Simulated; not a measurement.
A user runs the unnamed code on Cr₂O₃ (R-3c, 10 atoms in the cell) and asks whether the run is sound. The aim is a self-consistent single point with DFT, PBE, plane waves, PAW files.

Input:

Unnamed-code input:
```yaml
# Cr2O3
crystal:
  lattice:
    - [2.539398, 1.466122, 4.572162]
    - [-2.539398, 1.466122, 4.572162]
    - [0.000000, -2.932245, 4.572162]
  atoms:
    - { symbol: Cr, position: [0.349850, 0.349850, 0.349850], spin: 3.0 }
    - { symbol: Cr, position: [0.650150, 0.650150, 0.650150], spin: 3.0 }
    - { symbol: Cr, position: [0.150150, 0.150150, 0.150150], spin: 3.0 }
    - { symbol: Cr, position: [0.849850, 0.849850, 0.849850], spin: 3.0 }
    - { symbol: O, position: [0.551695, 0.250000, 0.948305] }
    - { symbol: O, position: [0.448305, 0.750000, 0.051695] }
    - { symbol: O, position: [0.948305, 0.551695, 0.250000] }
    - { symbol: O, position: [0.051695, 0.448305, 0.750000] }
    - { symbol: O, position: [0.250000, 0.948305, 0.551695] }
    - { symbol: O, position: [0.750000, 0.051695, 0.448305] }
basis:
  ecutwfc: 145.0
kpoints:
  mp_grid:
    grid: [4, 4, 4]
hamiltonian:
  xc: pbe
  pseudopotentials:
    paw: { folder: ./paw }
    kind: paw
magnetization:
  spin_polarized: true
scf:
  occupations:
    method: gaussian
    width: 0.136
output:
  forces: true
  eigenvalues: true
  stress: true
```

Log, with long lists cut:

```
WARN basis.ecutwfc = 145 eV is below the records' recommended cutoff, and the density's cutoff is lower with it unless basis.ecutrho_ratio is high enough to …
WARN dft: RAYON_NUM_THREADS=1 ignored (pool sized by the plan → 1); use --threads N
Pseudopotentials: kind: paw
Pseudopotential: Cr, paw, valence charge 14
Pseudopotential: O, paw, valence charge 6
Crystal: 10 atoms, lattice volume = 102.135 Å³
Basis set: ecut = 145 eV, 405 PW (Γ), exchange–correlation on 48×48×48 points (8 copies of the dense FFT grid, shifted against one another)
Bands: 63, of which v1, the nominal top of the filled ones, is band 46 counted from 1 (45 counted from 0)
Symmetry: 12 space group operations
Space group: R-3c (ITA 167), of the structure as read, at distance tolerance 4.7e-5 Å
Magnetic group: BNS 167.103 (UNI 1333), of the structure as read, at distance tolerance 4.7e-5 Å
k-points: 13 of 64
Initial density: superposition of atomic densities (chi_scale 0.1, normalization cell, long waves kept (reshape's long-wave potential 0.00 eV rms))
Starting moments: Σ|m| = 12 μB on 4 of 10 sites
Initial wavefunctions: pseudopotential atomic-orbital guess
Eigensolver: davidson
Functional: x = pbe(κ = 0.804, μ = 0.2195149727645171), c = pbe(β = 0.06672455060314922)
SCF iter   1: F=—  HF=-16714.929606 eV  |F-HF|=—  |Δ(HF+E_count)|=         —  Δρ=2.83e-1 (↑2.83e-1 ↓1.85e-1)  dr2=9.55e1  dr2_m=6.22e0  M=7.662 μB ∫|m|=7.809 μB  β_m=0.30  ethr=3.10e-3  ⟨swp⟩=5.6  Hψ=5526  notcnv=0
Mixer restart at iter 1: flushing history
all-band conjugate gradients solve this SCF's bands
preconditioner: auto → Kerker (q_TF=auto, 2.681 Å⁻¹)
   [... lines left out ...]
SCF iter  17: F=—  HF=-16644.081834 eV  |F-HF|=—  |Δ(HF+E_count)|=  4.77e-10  Δρ=5.14e-7 (↑5.14e-7 ↓4.33e-7)  dr2=1.95e-10  dr2_m=1.75e-10  M=0.000 μB ∫|m|=0.000 μB  β_m=1.00  ethr=2.46e-12  ⟨swp⟩=2.0  Hψ=2456  notcnv=0  defer=145
SCF iter  18: F=-16644.081834 eV  HF=-16644.081834 eV  |F-HF|=7.28e-12  |Δ(HF+E_count)|=  7.28e-12  Δρ=8.51e-8 (↑7.50e-8 ↓8.51e-8)  dr2=2.27e-11  dr2_m=2.54e-13  M=-0.000 μB ∫|m|=0.000 μB  ethr=1.00e-12  ⟨swp⟩=7.9  Hψ=5425  notcnv=0
SCF 1 converged in 18 iterations: F = -16644.081834 eV  dr2 = 2.27e-11
Crystal: 10 atoms, lattice volume = 102.135 Å³
Symmetry: 6 space group operations
k-points: 13 of 64 (time reversal used)
Initial density: read from a saved state, or passed on in memory by an earlier SCF of this step, an earlier step, the calling program or the single point that …
Starting moments: Σ|m| = 12 μB on 4 of 10 sites; this step starts from the density that it was given
Initial wavefunctions: those read from a saved state, or passed on in memory by an earlier step or the calling program
iter 1 solved again at ethr=1.00e-12 eV; its pass at ethr=1.09e-6 eV (dr2=2.31e-11 eV) is discarded
   [... lines left out ...]
preconditioner: auto → Kerker (q_TF=auto, 2.681 Å⁻¹)
spin=Collinear: Kerker preconditioning applied to the charge; magnetization (m = ρ↑ − ρ↓) channel mixes plain (no charge-response kernel on spin).
Crystal: 10 atoms, lattice volume = 102.135 Å³
preconditioner: auto → Kerker (q_TF=auto, 2.681 Å⁻¹)
spin=Collinear: Kerker preconditioning applied to the charge; magnetization (m = ρ↑ − ρ↓) channel mixes plain (no charge-response kernel on spin).
Crystal: 10 atoms, lattice volume = 102.135 Å³
preconditioner: auto → Kerker (q_TF=auto, 2.681 Å⁻¹)
spin=Collinear: Kerker preconditioning applied to the charge; magnetization (m = ρ↑ − ρ↓) channel mixes plain (no charge-response kernel on spin).
Crystal: 10 atoms, lattice volume = 102.135 Å³
preconditioner: auto → Kerker (q_TF=auto, 2.681 Å⁻¹)
   [... lines left out ...]
  atom  10  O     -0.35633034     0.61718225     0.00000002
--- Stress (GPa, compression-positive) ---
       97.660517       0.000000       0.000000
        0.000000      97.660517      -0.000000
        0.000000      -0.000000     102.135916
  P = ⅓ Tr σ = 99.1523 GPa (991.523 kbar)
  The stress holds the Pulay correction. Without it, at fixed plane waves, as pw.x and ABINIT print it: P = -1107.5222 GPa
```

### Question
Is anything amiss in this input, and did it matter?

### Answer
The run is not sound. The fault is a basis or grid far too coarse for these potentials. Far below the cutoff that the potentials were made for, the basis cannot represent the orbitals near the nuclei, and energies, forces and above all the stress go wrong. To fix it, restore the cutoff that the potentials need and check convergence. The run converged, with 37 iterations in all over 5 SCF loops without an error; against the sound input the free energy rises by 27.6 eV/atom, the pressure goes from -5.70 to 99.15 GPa, the largest force goes from 0.074 to 1.039 eV/Å and the size of the net moment goes from 1.20 to 0.00 μB/atom. The first SCF loop lost the ferromagnetic start and converged without moments, but the later loops ended antiferromagnetic, with about ±1.29 μB on the Cr sites, so the two runs differ in magnetic order as well as in cutoff. At a fixed set of plane waves, without the program's Pulay estimate, the pressure is -1107.52 GPa against -6.19 GPa.

The sound input it was made from differs as follows (other fixes are possible):
```diff
-  ecutwfc: 145.0
+  ecutwfc: 420.0
```

With that input, the run converged in 11 iterations: free energy E − TS (on the zero of these files) -16920.0536 eV; pressure -5.70 GPa; largest force (vector length) 0.074 eV/Å; size of the cell's spin moment 12.00 μB (DFT, PBE, plane waves, PAW files).

On the sound input: the starting cell comes from a database of computed structures (which also holds hypothetical and non-ambient phases and stackings), without a prior relaxation at this level. Its lattice was rescaled by a random factor within 2.5 % of one. The magnetic order is ferromagnetic, as typed, whereas Cr₂O₃ is an antiferromagnet in its ground state; other orders were not searched systematically. The program warned that, by what it read of turns of the moments, another magnetic order lies lower. With a pressure of about -6 GPa the cell is away from its equilibrium volume at this level. The unnamed code's pressure includes its estimate of the finite-basis (Pulay) stress.
